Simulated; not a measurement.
Consider TaCo3 in the Cu3Au type structure (space group Pm-3m, No. 221; a = 3.591 Å; not spin-polarised; relaxed with 0.1 eV smearing). Axes: x, y, z lie along the cube axes.

Computed with PBEsol, no spin-orbit coupling.

Strains are applied to the cell and any free atomic positions relax; under biaxial strain the out-of-plane vector relaxes too.

One change was made to it. Results:

```json
[
 {"quantity": "energy relative to the base (free energy F)", "base": "0 meV/atom", "after": "+17 meV/atom"},
 {"quantity": "pressure (mean of the normal stresses, compression positive)", "base": "0.0 GPa", "after": "7.9 GPa"}
]
```

Q: Which change produced these results?
A) biaxial strain −2.02 %, plane normal [110], relaxed out of plane
B) uniaxial strain ε_yy = −0.80 %
C) biaxial strain −4.52 %, plane normal [001], relaxed out of plane
D) biaxial strain −0.53 %, plane normal [001], relaxed out of plane

A: A, biaxial strain −2.02 %, plane normal [110], relaxed out of plane. For comparison, the energy relative to the base in the other runs: uniaxial strain ε_yy = −0.80 % gives +1.0 meV/atom; biaxial strain −0.53 %, plane normal [001], relaxed out of plane gives +0.8 meV/atom; biaxial strain −4.52 %, plane normal [001], relaxed out of plane gives +70 meV/atom.

Stability against distortions was not tested. Starting moments died away, wholly or in part, for the base; another magnetic solution may exist. All final runs are without spin polarisation.
